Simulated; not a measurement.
Cell and atoms of amorphous Si$_{26}$O$_{36}$C$_{8}$:

```xyz
70
Lattice="10.0920 0.0000 0.0000 0.0000 10.0920 0.0000 0.0000 0.0000 10.0920" Properties=species:S:1:pos:R:3 pbc="T T T"
Si     4.3144     5.3876     5.7412
Si     3.8465     7.6079     9.1518
Si     7.1639     1.1650     3.9318
Si     1.0449     2.6926     4.3303
Si     8.4317     4.5443     9.3909
Si     0.7183     1.1610     1.6790
Si     7.1039     6.0415     5.2430
Si     1.0620     8.2015     2.9813
Si     6.9135     6.8926     8.8463
Si     8.5011     4.0510     3.4480
Si     2.0405     1.1541     9.0114
Si     2.9952     9.7609     7.1595
Si     7.6560     9.1278     6.0215
Si     3.9751     8.7224     1.9788
Si     3.1272     4.1391     3.2395
Si     0.9869     6.2046     9.6470
Si     2.1300     3.5568     7.1115
Si     0.5576     8.2108     5.9218
Si     9.9226     5.2140     5.9838
Si     4.7174     8.3754     5.1306
Si     0.5042     5.2484     2.2464
Si     9.1362     1.3523     9.8659
Si     6.9088     8.4008     3.0170
Si     4.8648     3.8281     0.7338
Si     4.5357     1.6269     2.8214
Si     9.1153     8.4707     0.8917
O      1.3763     5.3881     0.9037
O      7.2385    10.0178     2.8455
O      3.9731     0.1952     2.3421
O      7.7487     0.5425     5.3172
O      0.8163     8.8503     4.4276
O      3.8271     8.5197     0.3986
O      0.2847     6.7938     2.8193
O      2.6443     8.0492     2.6618
O      1.6137     8.8312     6.9510
O      0.7171     6.6007     5.7905
O      5.2672     6.7470     9.1401
O      9.9936     7.3933     0.0198
O      3.4081     4.5572     6.7871
O      3.9397     6.9836     5.5673
O      0.2558     9.2446     1.8686
O      7.9886     7.7770     1.9099
O      0.5776     1.4380     3.3793
O      1.8465     2.5535     5.7679
O      4.2197     4.7558     4.2604
O      3.7287     4.5294     1.7560
O      6.1907     0.5958     7.8005
O      5.8893     5.3890     6.1477
O      5.3693     8.0289     2.4941
O      9.0982     4.5510     1.9763
O      3.2566     2.4773     3.3622
O      0.3653     1.1351     8.8652
O      2.4387     6.7531     9.0786
O      5.2191     2.3974     1.5498
O      8.4481     2.8362     9.4595
O      2.5233     2.6517     8.4187
O      4.0001     8.6287     7.9075
O      7.9235     2.5137     3.4197
O      9.1602     8.6408     6.4108
O      8.3807     5.7221     6.1969
O      7.3205     5.1079     3.8874
O      5.5773     1.5150     4.0714
C      7.4007     9.0021     9.0014
C      0.0050     5.0933     8.5613
C      0.5564     4.4443     7.4595
C      6.8850     9.6850     7.7805
C      6.7903     7.8760     4.8551
C      1.3372     4.3030     3.4904
C      8.2893     9.6524     9.8073
C     10.0647     4.1754     4.4748
```

The numbers are results of PBE, scalar-relativistic without spin-orbit coupling (plane waves to 420 eV, PAW), not measurements.

The cell was made by melting and quenching with the CHGNet potential and then relaxed with DFT. O atoms were pushed apart under 1.9 Å during the dynamics, to hinder bonds among them. The hot cell started wider than the set density and was brought back towards it in steps. It is the lowest in DFT energy of 2 quenches. It is a model cell: composition and starting density were chosen by hand, and all elements were melted together. No dispersion term was used. A short ab initio anneal came between quench and relaxation. Its density started from a set value of 2.43 and ended at 2.27 g/cm³. Cooling (nominally 200 K/ps over its main leg) ran many orders faster than in experiment, which tends to leave more defects and strain. One small periodic cell is one sample of the glass; other quenches scatter about these values. The volume was free in the relaxation, at fixed shape. Stress components on the final sampling reach 1.8 GPa. On a 2×2×2 Γ-centred mesh force components of up to 0.20 eV/Å stay, since the relaxation ran on the zone centre alone.

Neighbours within Si-Si 2.60 Å, Si-O 1.92 Å, Si-C 2.19 Å, O-O 1.58 Å, O-C 1.70 Å, C-C 1.78 Å count as bonded. Two cations that share two anions don't count as bonded, nor two that share one unless they lie closer than Si-Si 2.38 Å, Si-C 2.00 Å, C-C 1.63 Å.

### Question
Give the coordination numbers, mean bond lengths and angles.

### Answer

```json
{
  "Mean coordination of Si": "3.54 (5 with 2, 2 with 3, 19 with 4)",
  "Mean coordination of O": "1.97 (1 with 1, 35 with 2)",
  "Mean coordination of C": "3.38 (5 with 3, 3 with 4)",
  "Mean Si-O bond": "1.650 Å (spread 0.031 Å, 70 counted)",
  "Mean Si-C bond": "1.906 Å (spread 0.107 Å, 18 counted)",
  "Mean C-C bond": "1.484 Å (spread 0.127 Å, 4 counted)",
  "Mean Si-Si bond": "2.551 Å (spread 0.008 Å, 2 counted)",
  "Bond angle at Si": "mean 108.9°, spread 8.0°",
  "Bond angle at O": "mean 138.4°, spread 12.1°",
  "Bond angle at C": "mean 113.5°, spread 17.4°"
}
```

### Question
Which atoms depart from the most common coordination of their element?

### Answer
Si5 has 2 (O55 1.71 Å, C64 1.94 Å); Si6 has 2 (O43 1.73 Å, Si22 2.54 Å); Si9 has 2 (O37 1.68 Å, C63 2.17 Å); Si11 has 3 (O56 1.68 Å, O52 1.68 Å, Si12 2.56 Å); Si12 has 3 (O35 1.68 Å, O57 1.69 Å, Si11 2.56 Å); Si20 has 2 (O40 1.65 Å, C67 2.15 Å); Si24 has 2 (O46 1.68 Å, O54 1.68 Å); O47 has 1 (C66 1.22 Å); C67 has 4 (Si7 1.90 Å, Si23 1.92 Å, Si13 1.92 Å, Si20 2.15 Å); C68 has 4 (C70 1.69 Å, Si21 1.77 Å, Si15 1.81 Å, Si4 1.84 Å); C70 has 4 (C68 1.69 Å, Si4 1.84 Å, Si19 1.84 Å, Si10 1.87 Å).
